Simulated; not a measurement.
Take PbO₂ in the rutile structure (space group P4_2/mnm, No. 136; a = 4.998 Å, c = 3.411 Å) as the base. Axes: x, y, z lie along a, b, c of the conventional cell.

Structures relaxed with PBEsol, no SOC.

Base:

Simulated powder pattern, Co Kα, λ = 1.79026 Å (kinematic, ideal powder, no thermal factors, no anomalous dispersion; the 10 strongest lines at most, above 2 %, up to 2θ = 90°):

```tsv
2θ (°)	I/Imax (%)	hkl
29.34	100	(110)
37.05	94	(101)
41.98	29	(200)
57.21	70	(211)
60.87	16	(220)
68.99	18	(310)
71.28	18	(112)
73.44	20	(301)
78.89	11	(202)
88.37	19	(321)
```

After one change:

Simulated powder pattern, Co Kα, λ = 1.79026 Å (kinematic, ideal powder, no thermal factors, no anomalous dispersion; the 10 strongest lines at most, above 2 %, up to 2θ = 90°):

```json
[
 {"2θ (°)": "29.34", "I/Imax (%)": "100"},
 {"2θ (°)": "36.29", "I/Imax (%)": "99"},
 {"2θ (°)": "41.98", "I/Imax (%)": "30"},
 {"2θ (°)": "56.67", "I/Imax (%)": "71"},
 {"2θ (°)": "60.87", "I/Imax (%)": "16"},
 {"2θ (°)": "68.99", "I/Imax (%)": "18"},
 {"2θ (°)": "69.36", "I/Imax (%)": "19"},
 {"2θ (°)": "72.97", "I/Imax (%)": "20"},
 {"2θ (°)": "77.04", "I/Imax (%)": "12"},
 {"2θ (°)": "87.92", "I/Imax (%)": "19"}
]
```

**Question.** Name the change that was made.
(A) uniaxial strain ε_zz = +2.40 %
(B) uniaxial strain ε_zz = +1.80 %
(C) uniaxial strain ε_zz = +0.60 %
(D) uniaxial strain ε_zz = +3.00 %

**Answer.** D, uniaxial strain ε_zz = +3.00 %. Its volume per atom is 14.63 Å³ against 14.20 Å³, and its space group is P4_2/mnm (No. 136).

No phonon test of stability was made. All final runs are without spin polarisation.
